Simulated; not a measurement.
Start of a relaxation of (AlN)1/(GaN)3 wurtzite (11-20) superlattice on AlN:

```yaml
crystal:
  lattice:
    - [5.42176, 0.00000, 0.00000]
    - [0.00000, 5.01815, 0.00000]
    - [0.00000, 0.00000, 6.51370]
  atoms:
    - { symbol: Al, position: [0.00000, 0.00000, 0.00000] }
    - { symbol: N, position: [0.00000, 0.37600, 0.00000] }
    - { symbol: Al, position: [0.66667, 0.50000, 0.00000] }
    - { symbol: N, position: [0.66667, 0.87600, 0.00000] }
    - { symbol: Ga, position: [0.50000, 0.00000, 0.24676] }
    - { symbol: N, position: [0.50000, 0.37600, 0.24676] }
    - { symbol: Ga, position: [0.16667, 0.50000, 0.24676] }
    - { symbol: N, position: [0.16667, 0.87600, 0.24676] }
    - { symbol: Ga, position: [0.00000, 0.00000, 0.50000] }
    - { symbol: N, position: [0.00000, 0.37600, 0.50000] }
    - { symbol: Ga, position: [0.66667, 0.50000, 0.50000] }
    - { symbol: N, position: [0.66667, 0.87600, 0.50000] }
    - { symbol: Ga, position: [0.50000, 0.00000, 0.75324] }
    - { symbol: N, position: [0.50000, 0.37600, 0.75324] }
    - { symbol: Ga, position: [0.16667, 0.50000, 0.75324] }
    - { symbol: N, position: [0.16667, 0.87600, 0.75324] }
```

Calculation: PBE (plane waves to 420 eV, PAW). Scalar-relativistic, without spin–orbit coupling. Its k-point mesh 5×5×4, Fermi–Dirac width 0.01 eV.

Held fixed: cell quantities a, b, angles; free forces relaxed under 0.02 eV/Å.

### Question
What does it relax into, and how much energy is released?

### Answer
The energy falls by 0.284 eV, and the end has space group Pmc2_1, which the start had and the run cannot lower.

```yaml
crystal:
  lattice:
    - [5.42176, 0.00000, 0.00000]
    - [0.00000, 5.01815, 0.00000]
    - [0.00000, 0.00000, 6.50549]
  atoms:
    - { symbol: Al, position: [0.99857, 0.99625, 0.00000] }
    - { symbol: N, position: [0.99437, 0.37055, 0.00000] }
    - { symbol: Al, position: [0.66810, 0.49625, 0.00000] }
    - { symbol: N, position: [0.67230, 0.87055, 0.00000] }
    - { symbol: Ga, position: [0.50194, 0.99630, 0.24659] }
    - { symbol: N, position: [0.50764, 0.38355, 0.24304] }
    - { symbol: Ga, position: [0.16472, 0.49630, 0.24659] }
    - { symbol: N, position: [0.15902, 0.88355, 0.24304] }
    - { symbol: Ga, position: [0.00265, 0.99573, 0.50000] }
    - { symbol: N, position: [0.00615, 0.38175, 0.50000] }
    - { symbol: Ga, position: [0.66402, 0.49573, 0.50000] }
    - { symbol: N, position: [0.66052, 0.88175, 0.50000] }
    - { symbol: Ga, position: [0.50194, 0.99630, 0.75341] }
    - { symbol: N, position: [0.50764, 0.38355, 0.75696] }
    - { symbol: Ga, position: [0.16472, 0.49630, 0.75341] }
    - { symbol: N, position: [0.15902, 0.88355, 0.75696] }
```
